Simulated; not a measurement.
Input and output of a self-consistent single point for TiO2 (I4_1/amd, 6 atoms in the cell) (unnamed code).

Level of theory: HSE06, PAW files made with PBE (plane waves; the unnamed code).

```yaml
crystal:
  lattice:
    - [-1.85439, 1.85439, 4.71376]
    - [1.85439, -1.85439, 4.71376]
    - [1.85439, 1.85439, -4.71376]
  atoms:
    - { symbol: Ti, position: [0.00000, 0.00000, 0.00000] }
    - { symbol: Ti, position: [0.75000, 0.25000, 0.50000] }
    - { symbol: O, position: [0.95715, 0.45715, 0.50000] }
    - { symbol: O, position: [0.20715, 0.20715, 0.00000] }
    - { symbol: O, position: [0.79285, 0.79285, 0.00000] }
    - { symbol: O, position: [0.54285, 0.04285, 0.50000] }
```

Reference input (self-consistent single point, DFT, HSE06, plane waves, PAW files made with PBE): basis.ecutwfc = 420 eV; kpoints.mp_grid.grid = 5 5 5; kpoints.mp_grid.shift = 0.5 0.5 0.5; hamiltonian.xc = hse06; hamiltonian.pseudopotentials = {kind: paw} (the program's default PAW files); scf.occupations.method = fixed. This run's input differs from it in these lines:

Unnamed-code input:
```diff
@@ -15,3 +15,3 @@
 kpoints:
-  mp_grid: { grid: [5, 5, 5], shift: [0.5, 0.5, 0.5] }
+  mp_grid: { grid: [4, 4, 4], shift: [0.5, 0.5, 0.5] }
 hamiltonian:
```

Output, abridged:

```
   [... inner SCF lines left out ...]
SCF 1 stopped early in 6 iterations: F = -7277.245181 eV  dr2 = 1.34e-4
Functional: x = pbe(κ = 0.804, μ = 0.2195149727645171) + 0.25 (exact − pbe) at short range (hse, ω = 0.20786987370883472 Å⁻¹), c = pbe(β = 0.06672455060314922); HSE06 as pw.x's `hse` composes it (authors' and Libxc's form: `xc: wpbeh`)
Exchange kernel: α = 0.2500, screened, ω = 0.2079 Å⁻¹, Wigner–Seitz truncation, v(0) = 1032.4990 eV·Å³, q-mesh 4×4×4, nearest image of the exchange supercell L = 14.84 Å, pair-density grid 24×24×32, without the augmentation charges, whose exchange [...]
SCF 2 stopped early in 6 iterations: F = -7275.919429 eV  dr2 = 1.05e-5
hybrid outer 1: dexx = +5.113e-2 eV, tail = 1.65e-4 eV
Exchange kernel: α = 0.2500, screened, ω = 0.2079 Å⁻¹, Wigner–Seitz truncation, v(0) = 1032.4990 eV·Å³, q-mesh 4×4×4, nearest image of the exchange supercell L = 14.84 Å, pair-density grid 24×24×32, without the augmentation charges, whose exchange [...]
SCF 3 converged in 11 iterations: F = -7275.918652 eV  dr2 = 5.82e-10
hybrid outer 2: dexx = +5.410e-6 eV, tail = 5.14e-8 eV, Δε = 5.50e-3 eV (about 1.08e-4 eV left of the loop's levels), ΔF = 9.24e-4 eV/Å (tail 2.45e-4)
hybrid SCF converged: 2 outer / 17 inner (+6 warm-up), last move |dexx| = 5.41e-6 eV, tail = 5.14e-8 eV
Stability not checked (fock_operator)
Free energy (F): -7275.918651 eV
Frozen-core exchange: fock
Internal energy: -7275.918651 eV  (E = F + TS)
E sigma→0 (E₀):  -7275.918651 eV
Fermi energy:    6.784364 eV
--- Forces (eV/Å), atoms counted from 1 ---
  atom   1  Ti     0.00000000    -0.00000000    -0.00000000
  atom   2  Ti     0.00000000     0.00000000     0.00000000
  atom   3  O     -0.00000000     0.00000000     0.16684089
  atom   4  O      0.00000000     0.00000000     0.16684089
  atom   5  O      0.00000000     0.00000000    -0.16684089
  atom   6  O     -0.00000000     0.00000000    -0.16684089
--- Stress (GPa, compression-positive) ---
       11.170602      -0.000000       0.000000
       -0.000000      11.170602      -0.000000
        0.000000       0.000000      10.781294
  P = ⅓ Tr σ = 11.0408 GPa (110.408 kbar)
  The stress holds the Pulay correction. Without it, at fixed plane waves, as pw.x and ABINIT print it: P = 10.7472 GPa
```

The run converged, with 23 iterations in all over 3 SCF loops. Against the reference run the free energy hardly moves (within 1 meV/atom), the pressure moves little (11.03 to 11.04 GPa), the largest force goes from 0.159 to 0.167 eV/Å and the gap on the mesh goes from 3.908 to 3.955 eV.

The starting cell comes from a database of computed structures (which also holds hypothetical and non-ambient phases and stackings), without a prior relaxation at this level. Its lattice was rescaled by a random factor within 2.5 % of one. With a pressure of about 11 GPa the cell is away from its equilibrium volume at this level. The unnamed code's pressure includes its estimate of the finite-basis (Pulay) stress. The shifted mesh does not hold Γ, so a gap read on it misses any band edge there.
